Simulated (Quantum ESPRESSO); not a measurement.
Input and output of a self-consistent single point for HfGa4Co (P4/mmm, 6 atoms in the cell) (Quantum ESPRESSO)

Computed with LDA (PZ), GBRV 1.5 ultrasoft (LDA) pseudopotentials (plane waves; Quantum ESPRESSO).

This input was run:

```fortran
&CONTROL
  calculation = 'scf',
  outdir = './tmp/',
  pseudo_dir = './',
  tprnfor = .true.,
  tstress = .true.,
/
&SYSTEM
  ibrav = 6,
  A = 4.0959000000,
  C = 6.4073700000,
  nat = 6,
  ntyp = 3,
  ecutwfc = 50,
  ecutrho = 400,
  occupations = 'smearing',
  smearing = 'gauss',
  degauss = 0.0099958,
/
&ELECTRONS
  conv_thr = 1.0d-10,
  mixing_beta = 0.4,
/
ATOMIC_SPECIES
Hf   178.4900  hf_lda_v1.uspp.F.UPF
Ga    69.7230  ga_lda_v1.4.uspp.F.UPF
Co    58.9332  co_lda_v1.2.uspp.F.UPF
ATOMIC_POSITIONS {crystal}
Hf    0.0000000000    0.0000000000    0.0000000000
Ga    0.5000000000    0.0000000000    0.7067900000
Ga    0.5000000000    0.0000000000    0.2932100000
Ga    0.0000000000    0.5000000000    0.7067900000
Ga    0.0000000000    0.5000000000    0.2932100000
Co    0.0000000000    0.0000000000    0.5000000000
K_POINTS {automatic}
5 5 3  0 0 0
```

Output, abridged:

```
     G-vector sticks info
     --------------------
     sticks:   dense  smooth     PW     G-vecs:    dense   smooth      PW
     Sum        1901     949    277                98041    34715    5353

     bravais-lattice index     =            6
     lattice parameter (alat)  =       7.7401  a.u.
     unit-cell volume          =     725.3959 (a.u.)^3
     number of atoms/cell      =            6
     number of atomic types    =            3
     number of electrons       =       105.00
     number of Kohn-Sham states=           64
     kinetic-energy cutoff     =      50.0000  Ry
     charge density cutoff     =     400.0000  Ry
     scf convergence threshold =      1.0E-10
     mixing beta               =       0.4000
     number of iterations used =            8  plain     mixing
     Exchange-correlation= SLA  PZ   NOGX NOGC
                           (   1   1   0   0   0   0   0)

     crystal axes: (cart. coord. in units of alat)
               a(1) = (   1.000000   0.000000   0.000000 )
               a(2) = (   0.000000   1.000000   0.000000 )
               a(3) = (   0.000000   0.000000   1.564338 )

     reciprocal axes: (cart. coord. in units 2 pi/alat)
               b(1) = (  1.000000  0.000000  0.000000 )
               b(2) = (  0.000000  1.000000  0.000000 )
               b(3) = (  0.000000  0.000000  0.639248 )

     ./hf_lda_v1.uspp.F.UPF
     Pseudo is Ultrasoft + core correction, Zval = 12.0
     Using radial grid of  921 points,  8 beta functions with:
     Q(r) pseudized with  6 coefficients,  rinner =    1.200   1.200   1.200
                                                       1.200   1.200   1.200
                                                       1.200

     ./ga_lda_v1.4.uspp.F.UPF
     Pseudo is Ultrasoft + core correction, Zval = 19.0
     Using radial grid of  871 points,  6 beta functions with:
     Q(r) pseudized with  8 coefficients,  rinner =    1.250   1.250   1.250
                                                       1.250   1.250

     ./co_lda_v1.2.uspp.F.UPF
     Pseudo is Ultrasoft + core correction, Zval = 17.0
     Using radial grid of  863 points,  6 beta functions with:
     Q(r) pseudized with  8 coefficients,  rinner =    1.200   1.200   1.200
                                                       1.200   1.200

     atomic species   valence    mass     pseudopotential
     Hf               12.00   178.49000     Hf( 1.00)
     Ga               19.00    69.72300     Ga( 1.00)
     Co               17.00    58.93320     Co( 1.00)

     16 Sym. Ops., with inversion, found

   Cartesian axes

     site n.     atom                  positions (alat units)
         1        Hf     tau(   1) = (   0.0000000   0.0000000   0.0000000  )
         2        Ga     tau(   2) = (   0.5000000   0.0000000   1.1056581  )
         3        Ga     tau(   3) = (   0.5000000   0.0000000   0.4586794  )
         4        Ga     tau(   4) = (   0.0000000   0.5000000   1.1056581  )
         5        Ga     tau(   5) = (   0.0000000   0.5000000   0.4586794  )
         6        Co     tau(   6) = (   0.0000000   0.0000000   0.7821688  )

     number of k points=    12  Gaussian smearing, width (Ry)=  0.0100
                       cart. coord. in units 2pi/alat
        k(    1) = (   0.0000000   0.0000000   0.0000000), wk =   0.0266667
        k(    2) = (   0.0000000   0.0000000   0.2130827), wk =   0.0533333
        k(    3) = (   0.0000000   0.2000000   0.0000000), wk =   0.1066667
   [... 9 lines left out ...]

     Dense  grid:    98041 G-vectors     FFT dimensions: (  50,  50,  80)

     Smooth grid:    34715 G-vectors     FFT dimensions: (  36,  36,  60)

     Initial potential from superposition of free atoms

     starting charge      98.0000, renormalised to     105.0000

     negative rho (up, down):  1.164E-01 0.000E+00

     Self-consistent Calculation

     iteration #  1     ecut=    50.00 Ry     beta= 0.40
     Davidson diagonalization with overlap
     ethr =  1.00E-02,  avg # of iterations =  3.9

     negative rho (up, down):  1.064E-01 0.000E+00

     total energy              =   -2028.21654366 Ry
     estimated scf accuracy    <     183.66502171 Ry

     iteration #  2     ecut=    50.00 Ry     beta= 0.40
     Davidson diagonalization with overlap
     ethr =  1.00E-02,  avg # of iterations =  5.2

     negative rho (up, down):  9.130E-02 0.000E+00

     total energy              =   -2098.87884232 Ry
     estimated scf accuracy    <     172.36819505 Ry

     iteration #  3     ecut=    50.00 Ry     beta= 0.40
     Davidson diagonalization with overlap
     ethr =  1.00E-02,  avg # of iterations =  4.2

     negative rho (up, down):  1.019E-01 0.000E+00

     total energy              =   -2117.06313534 Ry
     estimated scf accuracy    <      13.26849167 Ry

   [... 13 blocks of this kind left out ...]

     iteration # 17     ecut=    50.00 Ry     beta= 0.40
     Davidson diagonalization with overlap
     ethr =  5.76E-13,  avg # of iterations =  5.1

     negative rho (up, down):  1.132E-01 0.000E+00

     total energy              =   -2116.94240887 Ry
     estimated scf accuracy    <          2.0E-10 Ry

     iteration # 18     ecut=    50.00 Ry     beta= 0.40
     Davidson diagonalization with overlap
     ethr =  1.93E-13,  avg # of iterations =  1.2

     negative rho (up, down):  1.132E-01 0.000E+00

     End of self-consistent calculation

          k = 0.0000 0.0000 0.0000 (  4387 PWs)   bands (ev):

   -81.8171 -81.7675 -81.7675 -81.7671 -81.7671 -81.7040 -81.7022 -81.6993
   -81.6993 -81.6989 -81.6989 -81.6988 -81.6987 -50.0635 -45.5773 -45.5773
   -45.4895 -18.7354 -18.7291 -18.7291  -2.7886  -2.7610  -2.7504  -2.7463
   [... 5 lines left out ...]

          k = 0.0000 0.0000 0.2131 (  4355 PWs)   bands (ev):

   -81.8171 -81.7674 -81.7674 -81.7671 -81.7671 -81.7039 -81.7022 -81.6992
   -81.6992 -81.6990 -81.6988 -81.6988 -81.6986 -50.0635 -45.5773 -45.5773
   -45.4895 -18.7358 -18.7291 -18.7291  -2.7863  -2.7527  -2.7457  -2.7294
   [... 5 lines left out ...]

   [... 10 blocks of this kind left out ...]

     the Fermi energy is    11.9242 ev

!    total energy              =   -2116.94240887 Ry
     estimated scf accuracy    <          5.7E-12 Ry
     smearing contrib. (-TS)   =      -0.00227195 Ry
     internal energy E=F+TS    =   -2116.94013692 Ry

     The total energy is F=E-TS. E is the sum of the following terms:
     one-electron contribution =   -1734.98203755 Ry
     hartree contribution      =     911.77533786 Ry
     xc contribution           =    -298.53456711 Ry
     ewald contribution        =    -995.19887013 Ry

     convergence has been achieved in  18 iterations

     negative rho (up, down):  1.132E-01 0.000E+00

     Forces acting on atoms (cartesian axes, Ry/au):

     atom    1 type  1   force =     0.00000000    0.00000000    0.00000000
     atom    2 type  2   force =     0.00000000    0.00000000   -0.00291037
     atom    3 type  2   force =     0.00000000    0.00000000    0.00291037
     atom    4 type  2   force =     0.00000000    0.00000000   -0.00291037
     atom    5 type  2   force =     0.00000000    0.00000000    0.00291037
     atom    6 type  3   force =     0.00000000    0.00000000    0.00000000

     Total force =     0.005821     Total SCF correction =     0.000032

     negative rho (up, down):  1.132E-01 0.000E+00
          total   stress  (Ry/bohr**3)                   (kbar)     P=      -78.80
  -0.00050040   0.00000000   0.00000000          -73.61        0.00        0.00
   0.00000000  -0.00050040   0.00000000            0.00      -73.61        0.00
   0.00000000   0.00000000  -0.00060630            0.00        0.00      -89.19

   JOB DONE.
```

The run converged in 18 iterations.

The starting cell comes from a database of computed structures (which also holds hypothetical and non-ambient phases and stackings), without a prior relaxation at this level. Spin polarisation is off. With a pressure of about -8 GPa the cell is away from its equilibrium volume at this level.

Cost on one core of a shared machine: roughly 3 min.
